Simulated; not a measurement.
**SrTiO3, response to strain**

The parent structure is SrTiO3 in the cubic perovskite structure (space group Pm-3m, No. 221; a = 3.936 Å). Axes: x, y, z lie along the cube axes.

Strains are applied to the cell and any free atomic positions relax.

Level of theory: PBE, without spin-orbit coupling.

Notes on the quantities. energy relative to the base: free energy F; pressure: mean of the normal stresses, compression positive.

| change | band gap | smallest direct gap | energy relative to the base | volume per atom | pressure |
|---|---|---|---|---|---|
| base | 1.84 eV | 2.20 eV | 0 meV/atom | 12.20 Å³ | 0.01 GPa |
| tensor shear ε_xy = +0.67 % | 1.81 eV | 2.14 eV | +0.7 meV/atom | 12.20 Å³ | 0.02 GPa |
| tensor shear ε_xy = +2.00 % | 1.75 eV | 2.01 eV | +6.7 meV/atom | 12.19 Å³ | 0.13 GPa |
| tensor shear ε_xy = +0.33 % | 1.83 eV | 2.17 eV | +0.2 meV/atom | 12.20 Å³ | 0.01 GPa |
| tensor shear ε_xy = +1.00 % | 1.79 eV | 2.11 eV | +1.7 meV/atom | 12.20 Å³ | 0.04 GPa |
| tensor shear ε_xy = +1.33 % | 1.78 eV | 2.08 eV | +3.0 meV/atom | 12.20 Å³ | 0.06 GPa |

Whether these cells are dynamically stable was not tested. The final runs are not spin-polarised. Many cubic perovskites are stable only at high temperature; tilts and polar distortions were not tested.
